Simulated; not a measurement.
Worked example: zone-centre phonon calculation of Ag2O (Pn-3m, 6 atoms in the cell).

Method: PBEsol, default PAW files made with PBE (plane waves).

```
CELL_PARAMETERS angstrom
      4.75365     0.00000     0.00000
      0.00000     4.75365     0.00000
      0.00000     0.00000     4.75365
ATOMIC_POSITIONS crystal
  Ag 0.75000 0.25000 0.75000
  Ag 0.25000 0.75000 0.75000
  Ag 0.75000 0.75000 0.25000
  Ag 0.25000 0.25000 0.25000
  O  0.00000 0.00000 0.00000
  O  0.50000 0.50000 0.50000
```

Reference input (self-consistent single point, DFT, PBEsol, plane waves, default PAW files made with PBE): basis.ecutwfc = 420 eV; kpoints.mp_grid.grid = 5 5 5; hamiltonian.xc = pbesol; hamiltonian.pseudopotentials = {kind: paw} (the program's default PAW files); scf.occupations.method = fermi_dirac; scf.occupations.width = 0.05 eV. This run's input differs from it in these lines:

Input:
```diff
@@ -15,3 +15,3 @@
 kpoints:
-  mp_grid: { grid: [5, 5, 5] }
+  mp_grid: { grid: [6, 6, 6] }
 hamiltonian:
@@ -21,6 +21,5 @@
   occupations: { method: fermi_dirac, width: 0.05 }
-output:
-  forces: true
-  eigenvalues: true
-  stress: true
+phonons:
+  method: dfpt
+  qmesh: [1, 1, 1]
```

Output, abridged:

```
SCF iter   1: F=—  HF=-31205.852662 eV  |F-HF|=—  |Δ(HF+E_count)|=         —  Δρ=1.65e-2  dr2=2.99e-1  ethr=1.77e-3  ⟨swp⟩=5.9  Hψ=11645  notcnv=0  defer=13
all-band conjugate gradients solve this SCF's bands
preconditioner: auto → Resta (q_TF=auto, 2.639 Å⁻¹)
SCF iter   2: F=—  HF=-31205.787464 eV  |F-HF|=—  |Δ(HF+E_count)|=   6.52e-2  Δρ=3.62e-3  dr2=1.01e-2  ethr=3.39e-4  ⟨swp⟩=2.1  Hψ=6486  notcnv=0  defer=182
   [... lines left out ...]
SCF iter   7: F=—  HF=-31205.785231 eV  |F-HF|=—  |Δ(HF+E_count)|=   1.71e-6  Δρ=5.97e-6  dr2=3.46e-8  ethr=5.16e-9  ⟨swp⟩=2.0  Hψ=5054  notcnv=0  defer=182
SCF iter   8: F=—  HF=-31205.785231 eV  |F-HF|=—  |Δ(HF+E_count)|=   4.55e-8  Δρ=1.46e-6  dr2=2.65e-9  ethr=3.93e-11  ⟨swp⟩=2.0  Hψ=5814  notcnv=0  defer=182
SCF iter   9: F=—  HF=-31205.785231 eV  |F-HF|=—  |Δ(HF+E_count)|=   1.62e-9  Δρ=2.96e-7  dr2=1.01e-10  ethr=3.02e-12  ⟨swp⟩=2.0  Hψ=5047  notcnv=0  defer=182
SCF iter  10: F=-31205.785231 eV  HF=-31205.785231 eV  |F-HF|=7.28e-12  |Δ(HF+E_count)|=  5.09e-11  Δρ=4.96e-8  dr2=1.94e-12  ethr=1.00e-12  ⟨swp⟩=10.0  Hψ=16661  notcnv=0
SCF 1 converged in 10 iterations: F = -31205.785231 eV  dr2 = 1.94e-12
DFPT response loops at Γ: preconditioner auto → Kerker (q_TF=auto, 2.639 Å⁻¹) (partly filled bands, converged f_vac=0.033) …
   [... lines left out ...]
WARN: on the 13×13×13 q-mesh 136 entries of the irreducible table, 1.599e0 modes per cell, the lowest at -41.37 cm⁻¹, stand at or below zero and are read as no …
Free energy (F): -31205.785231 eV
Fermi energy:    10.467791 eV
   [... lines left out ...]
  largest difference from the sums on the solved wave vectors: F 3.89e-1 eV, S 5.09e-4 and C_V 1.27e-4 eV/K
  zero-point energy: 0.228557 eV/cell   skipped modes (ω ≤ 0): 139, of them read as no rigid motion or as one in doubt …
```

The run converged in 10 iterations. 

Summary of the result:
* **Free energy E − TS (on the zero of these files)**: -31205.7852 eV
* **Fermi level (on the code's own zero)**: 10.47 eV
* **Zone-centre frequencies (cm⁻¹; negative means imaginary)**: 0, 0, 0, 44, 44, 44, 56, 56, 97, 97, 97, 246, 422, 422, 422, 535, 535, 535

PBEsol leaves no gap here, whereas real Ag2O is a semiconductor. The frequencies are for this gapless state and hold no LO–TO splitting. Only the zone centre was solved: the imaginary modes in the warning and the zero-point energy come from interpolating the force constants of a single cell, so they are no evidence of an instability and no converged vibrational energy.

The starting cell has typed, rounded lattice constants, without a prior relaxation at this level. Its lattice was rescaled by up to half a per cent.

Cost on one core of a shared machine: roughly 2 min.
